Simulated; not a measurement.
Given:

```
CELL_PARAMETERS angstrom
      4.66987    -0.00006    -0.02971
      1.91183     4.26059    -0.02971
     -0.14713    -0.09524     7.35261
ATOMIC_POSITIONS crystal
  Ag 0.00000 0.00000 0.50000
  Rh 0.00000 0.00000 0.00000
  S  0.36301 0.36301 0.21442
  S  0.63699 0.63699 0.78558
  O  0.28118 0.28118 0.38853
  O  0.71882 0.71882 0.61147
  O  0.23686 0.71881 0.20696
  O  0.76314 0.28119 0.79304
  O  0.28119 0.76314 0.79304
  O  0.71881 0.23686 0.20696
  O  0.25300 0.25300 0.04625
  O  0.74700 0.74700 0.95375
```

No spin polarisation.

Computed with PBEsol (PAW; 420 eV plane waves; scalar-relativistic without spin-orbit coupling), earlier PAW set. Settings: 6×6×4 k-points, 0.05 eV Fermi–Dirac smearing.

Predict the band gap, gap character and pressure.


- Band gap: 1.19 eV
- Gap character: indirect, Γ–C (71 % along) → L₂
- Pressure (mean of the normal stresses, compression positive): 14.5 kbar

The cells carry an imposed strain or load. Whether these cells are dynamically stable was not tested. The cell was made from AgRhS₂O₈ (space group C2/m, No. 12; a cell from a computed database, its experimental status unchecked) by this change: biaxial strain −1.66 %, plane normal [001], relaxed out of plane.
